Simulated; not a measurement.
**Band gap (eV)**

Cell A: AlN (wurtzite, P6₃mc), 4 atoms in the cell, k-point mesh 12×12×8 on the run's own vectors. Conventional cell: a = b = 3.130 Å, c = 5.018 Å, α = β = 90.00°, γ = 120.00°.

Cell B: BN (wurtzite, P6₃mc), 4 atoms in the cell, k-point mesh 18×18×8 on the run's own vectors. Conventional cell: a = b = 2.555 Å, c = 4.225 Å, α = β = 90.00°, γ = 120.00°.

All numbers come from an electronic-structure code, plane waves with PAW, the program's default PAW set, cutoff 420 eV, 500 eV for r2SCAN. The structures are at rest with PBE; other levels are single points on them. HSE06 runs on coarser k-point meshes, which give the PBE gaps of the finer ones within 0.03 eV. Neutral cells; Fermi-Dirac smearing of at most 0.05 eV in the solids, energies taken to zero width. The lattices are those relaxed with PBE, so at other levels the solids can be strained, which adds to the spread. A dispersion term ran beside these levels; it doesn't touch the electrons. Gaps are highest filled to lowest empty Kohn-Sham level on the run's k-point mesh, states of defects and surfaces included; edges off the mesh make the true gap smaller, and under 0.08 eV counts as none; a gap is called direct where the least direct separation is within 0.02 eV of it.

```csv
system,PBE,r2SCAN,HSE06
A,4.03 (direct),4.67 (direct),5.38
B,5.23 (indirect),5.77 (indirect),___
```

### Question
Some entries are withheld; supply them.

### Answer

- B, HSE06: 6.55
